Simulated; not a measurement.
The reference is MgI₂ in the CdI2 type structure (space group P-3m1, No. 164; a = 4.0597 Å, c = 6.5802 Å; layered, stacked along the Cartesian z axis). Axes: x lies along a and z along c of the hexagonal cell.

Structures relaxed with the program, PBEsol-D3(BJ), PAW, cutoff 420 eV, no spin-orbit coupling.

Base:

Simulated powder pattern, Cu Kα1, λ = 1.54056 Å (kinematic, ideal powder, no thermal factors, no anomalous dispersion; the 10 strongest lines at most, above 2 %, up to 2θ = 90°):

```json
[
 {"2θ (°)": "25.31", "I/Imax (%)": "14", "hkl": "(100)"},
 {"2θ (°)": "27.08", "I/Imax (%)": "20", "hkl": "(002)"},
 {"2θ (°)": "28.77", "I/Imax (%)": "100", "hkl": "(011)"},
 {"2θ (°)": "37.40", "I/Imax (%)": "23", "hkl": "(102)"},
 {"2θ (°)": "44.60", "I/Imax (%)": "24", "hkl": "(110)"},
 {"2θ (°)": "48.90", "I/Imax (%)": "22", "hkl": "(103)"},
 {"2θ (°)": "52.96", "I/Imax (%)": "19", "hkl": "(112)"},
 {"2θ (°)": "53.94", "I/Imax (%)": "17", "hkl": "(201)"},
 {"2θ (°)": "72.51", "I/Imax (%)": "14", "hkl": "(121)"},
 {"2θ (°)": "74.13", "I/Imax (%)": "10", "hkl": "(114)"}
]
```

After one change:

Simulated powder pattern, Cu Kα1, λ = 1.54056 Å (kinematic, ideal powder, no thermal factors, no anomalous dispersion; the 10 strongest lines at most, above 2 %, up to 2θ = 90°):

```json
[
 {"2θ (°)": "25.31", "I/Imax (%)": "14"},
 {"2θ (°)": "26.28", "I/Imax (%)": "22"},
 {"2θ (°)": "28.58", "I/Imax (%)": "100"},
 {"2θ (°)": "36.81", "I/Imax (%)": "24"},
 {"2θ (°)": "44.60", "I/Imax (%)": "23"},
 {"2θ (°)": "47.82", "I/Imax (%)": "24"},
 {"2θ (°)": "52.51", "I/Imax (%)": "19"},
 {"2θ (°)": "53.83", "I/Imax (%)": "17"},
 {"2θ (°)": "72.41", "I/Imax (%)": "14"},
 {"2θ (°)": "72.62", "I/Imax (%)": "11"}
]
```

Task: Which of these changes matches the shifts?
A) uniaxial strain ε_zz = −3.00 %
B) uniaxial strain ε_zz = −1.00 %
C) uniaxial strain ε_zz = +3.00 %
D) uniaxial strain ε_zz = +2.00 %

Result: C, uniaxial strain ε_zz = +3.00 %. Its volume per atom is 32.25 Å³ against 31.31 Å³, and its space group is P-3m1 (No. 164).

No phonon test of stability was made.
